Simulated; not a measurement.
# Point defect Si vacancy + 4 H in beta Si3N4

These are PBE, PAW (plane waves to 420 eV) values and carry that method's errors. Set-up: 84-site cell; 2×2×2 shifted k-points; start: the Si(1,4-fold) site; 4 H on the vacancy's neighbours; energies good to tenths of an eV; flagged in the runs: a host whose relaxation on this sampling wasn't shown to rest.

Neighbours after relaxation, in Å: of the emptied site: H 0.94, H 1.29, H 1.41, H 1.41; of the H atom: N 1.02, H 1.75, H 1.75, H 2.02, N 2.10, Si 2.23; of the H atom: N 1.03, H 2.02.

Formation energies E_f are those of the neutral cell. Chemical conditions: N-rich (Δμ(Si) = -2.47 eV, Δμ(H) = -0.34 eV, bounded by NH3 molecule; only phases computed here count, gases as isolated molecules at 0 K). Reference phases: H: H2 molecule in a box, Si: silicon.

```tsv
charge	moment (μB)	largest move off a lattice site (Å)	E_f, N-rich (eV)
0	not spin-polarised	0.17	0.89
```

Only this one start was run, so a lower arrangement of the H atoms isn't ruled out.

Flagged in the runs: a host whose relaxation on this sampling wasn't shown to rest.
